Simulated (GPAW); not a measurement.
GPAW on SmMg3 (P6_3/mmc, 8 atoms in the cell)

No slip was planted in this input, yet its SCF did not converge at the first settings. Method: DFT LDA (Perdew-Wang 92), plane waves, GPAW PAW datasets LDA (gpaw-data 1.0.1).

This input was run:

```python
from ase import Atoms
from ase.units import GPa
from gpaw import GPAW

atoms = Atoms(['Sm', 'Sm', 'Mg', 'Mg', 'Mg', 'Mg', 'Mg', 'Mg'],
              cell=[[6.760440, 0.000000, 0.000000],
                    [-3.380220, 5.854713, 0.000000],
                    [0.000000, 0.000000, 5.181030]],
              scaled_positions=[[0.666667, 0.333333, 0.250000],
                                [0.333333, 0.666667, 0.750000],
                                [0.161500, 0.323000, 0.250000],
                                [0.838500, 0.677000, 0.750000],
                                [0.838500, 0.161500, 0.750000],
                                [0.161500, 0.838500, 0.250000],
                                [0.677000, 0.838500, 0.250000],
                                [0.323000, 0.161500, 0.750000]],
              pbc=True)

atoms.set_initial_magnetic_moments([5.0, 5.0, 0.0, 0.0, 0.0, 0.0, 0.0, 0.0])

calc = GPAW(spinpol=True,
            mode={'name': 'pw', 'ecut': 800},
            xc='LDA',
            kpts={'size': (3, 3, 4), 'gamma': True},
            occupations={'name': 'methfessel-paxton', 'width': 0.2, 'order': 1},
            nbands=-16,
            convergence={'density': 1e-05},
            symmetry={'symmorphic': False, 'tolerance': 0.0005},
            maxiter=100)

atoms.calc = calc

energy = atoms.get_potential_energy()
print('Energy (eV):', round(energy, 6))
forces = atoms.get_forces()
print('Forces (eV/Ang):')
print(forces.round(5))
stress = atoms.get_stress()
print('Stress (GPa, Voigt):', (stress / GPa).round(4))
```

Log, with long lists cut:

```
     iter     time        total  log10-change:  magmom
                         energy   eigst   dens
iter:   1 --:--:--   -45.127472                   +10.0232
iter:   2 --:--:--   -25.852629   -0.16  -0.97    +4.8439
iter:   3 --:--:--   -27.432121   -1.38  -1.52    +7.9401
iter:   4 --:--:--   -29.060142   -1.37  -1.64    +13.0676
iter:   5 --:--:--   -28.589273   -2.70  -1.44    +11.2653
   [... 80 lines left out ...]
iter:  86 --:--:--   -28.265214   -3.66  -2.23    +13.1861
iter:  87 --:--:--   -28.432096   -2.70  -2.24    +13.3304
iter:  88 --:--:--   -28.282930   -2.87  -1.95    +13.2895
iter:  89 --:--:--   -28.291947   -4.08  -2.24    +13.3608
iter:  90 --:--:--   -28.284832c  -4.36  -2.21    +13.5828
   [... lines left out ...]
iter:  99 --:--:--   -28.208975c  -4.50  -2.69    +13.1876
iter: 100 --:--:--   -28.208759c  -4.82  -3.37    +13.1932

Did not converge!

Here are some tips:

1) Make sure the geometry and spin-state is physically sound.
2) Use less aggressive density mixing.
3) Solve the eigenvalue problem more accurately at each scf-step.
4) Use a smoother distribution function for the occupation numbers.
5) Try adding more empty states.
6) Use enough k-points.
7) Don't let your structure optimization algorithm take too large steps.
8) Solve the Poisson equation more accurately.
9) Better initial guess for the wave functions.

See details here:

    https://gpaw.readthedocs.io/documentation/convergence.html
Traceback (most recent call last):
   [... frames left out ...]
gpaw.KohnShamConvergenceError: Did not converge!  See text output for help.
```

Task: Which changes of the SCF settings fix it?

Result: Several could match; the one computed here: Convergence came with: occupations.name: methfessel-paxton → fermi-dirac; occupations.order: 1 → default.

| change | ending | iterations | free energy with smearing term (eV/atom) | net moment (μB/atom) |
|---|---|---|---|---|
| mixer.method: default → sum2 | time limit | 50 | – | – |
| eigensolver: default → {name: davidson, niter: 5} | time limit | 26 | – | – |
| mixer.method: default → separate | time limit | 37 | – | – |
| eigensolver: default → {name: davidson, niter: 3} | time limit | 28 | – | – |
| occupations.name: methfessel-paxton → fermi-dirac; occupations.order: 1 → default | converged | 62 | -3.6991 | 1.54 |

The runs that ended at the time limit were cut short before their 100 iterations, so they don't show whether those changes would also work. The Sm moments were started ferromagnetic, and plain LDA without a U describes the open 4f shell poorly, so the energy and moment show only where this SCF ended.

The starting cell comes from a database of computed structures (which also holds hypothetical and non-ambient phases and stackings), without a prior relaxation at this level.
